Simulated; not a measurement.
A 49-atom cell of Si interstitial in TiSi2 (Fddd), charge 0, off equilibrium (a step of a relaxation). Calculation: PBE, PAW (plane waves to 420 eV). 4×5×4 shifted k-points, no spin polarisation. The relaxation began from host sites. No random moves were made, so the site's symmetry is held. Other starts of this defect can end lower.

```
49
Lattice="9.610 0.000 0.000 0.000 8.265 0.000 0.000 0.000 8.567" Properties=species:S:1:pos:R:3 pbc="T T T"
Ti     0.000     0.000     4.143
Ti     0.000     4.132    -0.031
Ti     1.225     2.118     6.389
Ti     1.189     6.179     2.104
Ti     2.363    -0.065    -0.008
Ti     2.398     4.133     4.284
Ti     3.685     2.158     2.192
Ti     3.590     6.219     6.437
Si    -0.215     1.623    -0.291
Si     0.004     2.797     4.264
Si    -0.004     5.468     4.264
Si     0.215     6.641    -0.291
Si     1.587     0.937     2.370
Si     1.203     3.450     2.116
Si     1.217     4.876     6.401
Si     1.238     7.645     6.296
Si     2.575     1.410     4.420
Si     2.410     2.755     0.003
Si     2.470     5.406     0.003
Si     2.418     6.906     4.243
Si     3.648     0.696     6.504
Si     3.610     3.414     6.437
Si     3.595     4.856     2.162
Si     3.643     7.539     2.144
Ti     4.805     0.000     4.324
Ti     4.805     4.132     0.012
Ti     6.020     2.046     6.437
Ti     5.926     6.106     2.192
Ti     7.247     0.065    -0.008
Ti     7.212     4.131     4.284
Ti     8.421     2.085     2.104
Ti     8.385     6.147     6.389
Si     4.815     1.365     0.028
Si     4.858     2.821     4.327
Si     4.752     5.443     4.327
Si     4.795     6.900     0.028
Si     5.967     0.726     2.144
Si     6.015     3.409     2.162
Si     6.000     4.850     6.437
Si     5.962     7.569     6.504
Si     7.192     1.359     4.243
Si     7.141     2.858     0.003
Si     7.200     5.510     0.003
Si     7.035     6.854     4.420
Si     8.373     0.619     6.296
Si     8.393     3.388     6.401
Si     8.408     4.814     2.116
Si     8.023     7.327     2.370
Si     0.000     0.000     1.202
```

Question: Which atoms (counted from 1) feel the largest forces, and how much energy is released by the end of this relaxation?

Answer: 
| atom | Fx | Fy | Fz | size (eV/Å) |
|---|---|---|---|---|
| Si12 | -0.01 | -0.59 | -0.51 | 0.78 |
| Si9 | 0.01 | 0.59 | -0.51 | 0.78 |
| Ti7 | -0.32 | -0.49 | -0.46 | 0.75 |
| Ti28 | 0.32 | 0.49 | -0.46 | 0.75 |
| Ti29 | -0.23 | -0.56 | 0.24 | 0.65 |
| Ti5 | 0.23 | 0.56 | 0.24 | 0.65 |
Relaxation lowers the energy by 0.16 eV.
